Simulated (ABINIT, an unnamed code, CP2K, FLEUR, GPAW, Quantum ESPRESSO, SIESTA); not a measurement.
# Y2CN2O2 (P-3m1, 7 atoms in the cell) computed with different codes at matched settings

Self-consistent single point, at a second geometry (lattice scaled by 0.98). First geometry:

```
CELL_PARAMETERS angstrom
      3.66940     0.00000     0.00000
     -1.83470     3.17779     0.00000
      0.00000     0.00000     8.10351
ATOMIC_POSITIONS crystal
  Y  0.33333 0.66667 0.67752
  Y  0.66667 0.33333 0.32248
  C  0.00000 0.00000 0.00000
  N  0.00000 0.00000 0.15015
  N  0.00000 0.00000 0.84985
  O  0.33333 0.66667 0.39666
  O  0.66667 0.33333 0.60334
```

Shared settings, as the unnamed code writes them: kpoints.mp_grid.grid = 7 7 3; scf.occupations.method = fixed. Potentials and cutoffs stand in the table.

```csv
code,model,ΔF from the first geometry (meV/atom),pressure (GPa),largest force (eV/Å),gap on the mesh (eV),cutoff
SIESTA,"GGA PBEsol, numerical atomic orbitals DZP, PseudoDojo PBEsol standard norm-conserving potentials (rewritten from UPF to PSML)",55.6,17.92,5.532,4.094,grid 350 Ry
FLEUR,"PBEsol, all-electron FLAPW (FLEUR), scalar-relativistic valence",44.9,–,3.556,3.929,Kmax 4.7 1/bohr
Quantum ESPRESSO,"PBEsol, PseudoDojo standard norm-conserving (PBESOL) pseudopotentials",43.2,14.91,3.457,4.024,85 Ry
CP2K,"PBEsol, GPW, DZVP-MOLOPT-SR-GTH basis, GTH-PBE potentials (GTH_POTENTIALS)",50.7,16.70,3.950,3.973,grid 500 Ry
unnamed code,"PBEsol, PAW files made with PBE",42.5,14.45,3.272,4.015,420 eV
GPAW,"PBEsol, GPAW PAW datasets PBEsol (made by gpaw-setup)",39.5,–,3.410,4.024,900 eV
ABINIT,"PBEsol, norm-conserving pseudopotentials (PseudoDojo nc-sr-04 PBEsol standard)",43.2,14.90,3.457,4.024,1143 eV
```

Size of the force on each atom (eV/Å): Sizes of forces hide their directions.

| code | Y1 | Y2 | C3 | N4 | N5 | O6 | O7 |
|---|---|---|---|---|---|---|---|
| SIESTA | 0.802 | 0.802 | 0.000 | 5.532 | 5.532 | 0.195 | 0.195 |
| FLEUR | 0.528 | 0.528 | 0.000 | 3.556 | 3.556 | 0.089 | 0.089 |
| Quantum ESPRESSO | 0.464 | 0.464 | 0.000 | 3.457 | 3.457 | 0.076 | 0.076 |
| CP2K | 0.615 | 0.615 | 0.000 | 3.950 | 3.950 | 0.154 | 0.154 |
| unnamed code | 0.498 | 0.498 | 0.000 | 3.272 | 3.272 | 0.069 | 0.069 |
| GPAW | 0.433 | 0.433 | 0.000 | 3.410 | 3.410 | 0.071 | 0.071 |
| ABINIT | 0.464 | 0.464 | 0.000 | 3.457 | 3.457 | 0.076 | 0.076 |

A dash marks a value that a program does not give, or that is left out as unsure.

Gaps are read on the mesh.

The spread over the programs that give each value: ΔF from the first geometry within 16.1 meV/atom; pressure within 3.47 GPa; largest force within 2.260 eV/Å; gap on the mesh within 0.165 eV.

SIESTA and CP2K use small atom-centred bases, whose incompleteness enters pressures, forces and empty levels differently from a plane-wave cutoff. FLEUR treats all electrons, but the usual bases taken here (sphere radii, linearisation, local orbitals, empty states) were not tested for convergence, so the values are no reference for the others. The unnamed code's pressure is given at a fixed set of plane waves, as the other plane-wave codes print theirs; with its correction for the finite basis it is 14.78 GPa (the shift of 0.33 GPa shows how far the cutoff is from converged). The pressure of GPAW is left out: its cutoff lies under the one at which its stress was checked. In the pressure, SIESTA (by 3.02) and CP2K (by 1.81) lie more than 1 GPa from the median of the plane-wave programs. In the force vectors, SIESTA (by 2.098), FLEUR (by 0.123), CP2K (by 0.517) and the unnamed code (by 0.162) lie more than 0.08 eV/Å from the median of the plane-wave programs.

The starting cell comes from a database of computed structures (which also holds hypothetical and non-ambient phases and stackings), without a prior relaxation at this level. Its lattice was rescaled by a random factor within 2.5 % of one. For this run, on top of that: lattice scaled by 0.98.

Keys are those of the unnamed code.
